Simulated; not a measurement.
Unnamed-code run on La₂Sn₃Pb₃ (Pmmm, 8 atoms in the cell): self-consistent single point.

Method of the run: BLYP, PAW files made with PBE (plane waves; the unnamed code).

```yaml
crystal:
  lattice:
    - [4.98384, 0.00000, 0.00000]
    - [0.00000, 4.99418, 0.00000]
    - [0.00000, 0.00000, 9.96219]
  atoms:
    - { symbol: La, position: [0.00000, 0.00000, 0.24484] }
    - { symbol: La, position: [0.00000, 0.00000, 0.75516] }
    - { symbol: Sn, position: [0.00000, 0.50000, 0.00000] }
    - { symbol: Sn, position: [0.50000, 0.00000, 0.50000] }
    - { symbol: Sn, position: [0.50000, 0.00000, 0.00000] }
    - { symbol: Pb, position: [0.50000, 0.50000, 0.24773] }
    - { symbol: Pb, position: [0.50000, 0.50000, 0.75227] }
    - { symbol: Pb, position: [0.00000, 0.50000, 0.50000] }
```

Reference input (self-consistent single point, DFT, PBEsol, plane waves, PAW files made with PBE): kpoints.mp_grid.grid = 5 5 3; hamiltonian.xc = pbesol; hamiltonian.pseudopotentials = {kind: paw} (the program's default PAW files); scf.occupations.method = cold; scf.occupations.width = 0.0037 Ry. This run's input differs from it in these lines:

Unnamed-code input:
```diff
@@ -17,3 +17,3 @@
 hamiltonian:
-  xc: pbesol
+  xc: blyp
   pseudopotentials: { paw: { folder: ./paw }, kind: paw }
```

Output (repeated stretches shortened):

```
SCF iter   1: F=—  HF=-66485.064688 eV  |F-HF|=—  |Δ(HF+E_count)|=         —  Δρ=1.58e-1  dr2=1.40e2  ethr=3.10e-3  ⟨swp⟩=6.1  Hψ=4289  notcnv=0
all-band conjugate gradients solve this SCF's bands
preconditioner: auto → Kerker (q_TF=auto, 2.368 Å⁻¹)
SCF iter   2: F=—  HF=-66478.486900 eV  |F-HF|=—  |Δ(HF+E_count)|=    6.58e0  S|Δr|=    0.00e0  Δρ=5.70e-2  dr2=2.77e1  ethr=3.10e-3  ⟨swp⟩=3.4  Hψ=2267  notcnv=1
   [... lines left out ...]
SCF iter  10: F=—  HF=-66475.228595 eV  |F-HF|=—  |Δ(HF+E_count)|=   8.88e-5  S|Δr|=    0.00e0  Δρ=2.51e-5  dr2=3.20e-6  ethr=9.24e-8  ⟨swp⟩=2.8  Hψ=2174  notcnv=0  defer=105
SCF iter  11: F=—  HF=-66475.228596 eV  |F-HF|=—  |Δ(HF+E_count)|=   5.63e-7  S|Δr|=    0.00e0  Δρ=7.13e-6  dr2=4.61e-7  ethr=3.01e-9  ⟨swp⟩=2.3  Hψ=1995  notcnv=0  defer=105
SCF iter  12: F=-66475.228596 eV  HF=-66475.228596 eV  |F-HF|=4.76e-8  |Δ(HF+E_count)|=   8.76e-9  S|Δr|=    0.00e0  Δρ=4.63e-6  dr2=8.01e-8  ethr=9.43e-11  ⟨swp⟩=21.6  Hψ=8223  notcnv=0
SCF 1 converged in 12 iterations: F = -66475.228596 eV  dr2 = 8.01e-8
Stability not checked (fill_not_monotonic)
Free energy (F): -66475.228596 eV
Internal energy: -66475.227872 eV  (E = F + TS)
E sigma→0 (E₀):  -66475.228355 eV
Entropy (-TS):   -0.000724 eV (-0.090 meV/atom)
Fermi energy:    11.345314 eV
--- Forces (eV/Å), atoms counted from 1 ---
  atom   1  La     0.00000000     0.00000000    -0.02071971
  atom   2  La    -0.00000000     0.00000000     0.02071971
  atom   3  Sn     0.00000000     0.00000000     0.00000000
  atom   4  Sn    -0.00000000     0.00000000     0.00000000
   [... lines left out ...]
  atom   8  Pb    -0.00000000     0.00000000     0.00000000
--- Stress (GPa, compression-positive) ---
        1.503359      -0.000000      -0.000000
       -0.000000       1.389724      -0.000000
       -0.000000      -0.000000       0.550492
  P = ⅓ Tr σ = 1.1479 GPa (11.479 kbar)
  The stress holds the Pulay correction. Without it, at fixed plane waves, as pw.x and ABINIT print it: P = 1.1324 GPa
```

The run converged in 12 iterations. Against the reference run the pressure goes from -4.96 to 1.15 GPa and the largest force goes from 0.030 to 0.021 eV/Å.

The starting cell comes from a database of computed structures (which also holds hypothetical and non-ambient phases and stackings), without a prior relaxation at this level. Its lattice was rescaled by a random factor within 2.5 % of one. The unnamed code's pressure includes its estimate of the finite-basis (Pulay) stress.
